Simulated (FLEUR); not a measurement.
FLEUR run on TiAl (P4mm, 2 atoms in the cell): self-consistent single point.

Computed with PBE, all-electron FLAPW (FLEUR), scalar-relativistic valence.

```xyz
2
Lattice="2.8441 0.0000 0.0000 0.0000 2.8441 0.0000 0.0000 0.0000 4.0903" Properties=species:S:1:pos:R:3 pbc="T T T"
Ti     0.0000     0.0000     0.0500
Al     1.4221     1.4221     2.0452
```

Reference input (self-consistent single point, DFT, PBE, all-electron FLAPW (FLEUR), scalar-relativistic valence): Kmax = 4.1 1/bohr; GmaxXC = 16.4 1/bohr; xcFunctional = pbe; jspins = 1; l_soc = F; mode = hist; fermiSmearingEnergy = 0.00367493 Htr; mesh (inpgen div1-3) = 4 4 3; inpgen gamma flag = true; Gmax = 16.4 1/bohr; numbands = 0; maxIterBroyd = 40. This run's input differs from it in these lines:

```diff
@@ -62,2 +62,3 @@
          <lo type="SCLO" l="1" n="3" eDeriv="0"/>
+         <lo type="SCLO" l="2" n="3" eDeriv="2"/>
       </species>
@@ -73,2 +74,5 @@
          <energyParameters s="3" p="3" d="3" f="4"/>
+         <lo type="SCLO" l="0" n="3" eDeriv="2"/>
+         <lo type="SCLO" l="1" n="3" eDeriv="2"/>
+         <lo type="SCLO" l="2" n="3" eDeriv="2"/>
       </species>
```

The program printed (abridged):

```
      Welcome to FLEUR        (www.flapw.de)
      MaX-Release 8.1          (www.max-centre.eu)

 ========== k-point set info ==========
 Selected k-point list: default-1
 k-point list type: mesh
 4 x 4 x 3
 Number of k points: 12

 ------------Calculation Setup---------------------------
           1           2           3           4           6          12
 Number of basis functions:          298
 Instability in determination of fermi-level,
 doubled temperature broading to continue
 Instability in determination of fermi-level,
 doubled temperature broading to continue
 Instability in determination of fermi-level,
 doubled temperature broading to continue
 Instability in determination of fermi-level,
 doubled temperature broading to continue
 Instability in determination of fermi-level,
 doubled temperature broading to continue
 Instability in determination of fermi-level,
 doubled temperature broading to continue
 Instability in determination of fermi-level,
 doubled temperature broading to continue
 Instability in determination of fermi-level,
 doubled temperature broading to continue
 Instability in determination of fermi-level,
 doubled temperature broading to continue
 Instability in determination of fermi-level,
 doubled temperature broading to continue
 Instability in determination of fermi-level,
 doubled temperature broading to continue
 Instability in determination of fermi-level,
 doubled temperature broading to continue
 Instability in determination of fermi-level,
 doubled temperature broading to continue
 Instability in determination of fermi-level,
 doubled temperature broading to continue
 Instability in determination of fermi-level,
 doubled temperature broading to continue
 Instability in determination of fermi-level,
 doubled temperature broading to continue
 Instability in determination of fermi-level,
 doubled temperature broading to continue
 Instability in determination of fermi-level,
 doubled temperature broading to continue
 Instability in determination of fermi-level,
 doubled temperature broading to continue
 Instability in determination of fermi-level,
 doubled temperature broading to continue
 Instability in determination of fermi-level,
 doubled temperature broading to continue
**************FLEUR-Error*****************
Error message: Determination of fermi-level did not converge
Error occurred in subroutine: ef_newton
Hint: change temp. broad., set gauss = T, or use finer k mesh
Error from PE:0/1
 Last known location:
```

The program stopped with an error. The reference input converged with the same k mesh and smearing, so the added local orbitals set off this failure, despite what the hint suggests.

The starting cell has typed, rounded lattice constants, without a prior relaxation at this level. Its lattice was rescaled by up to half a per cent. One atom was moved a little off its site on purpose. Values depend on the basis (sphere radii, cutoffs, local orbitals), which need not be converged.
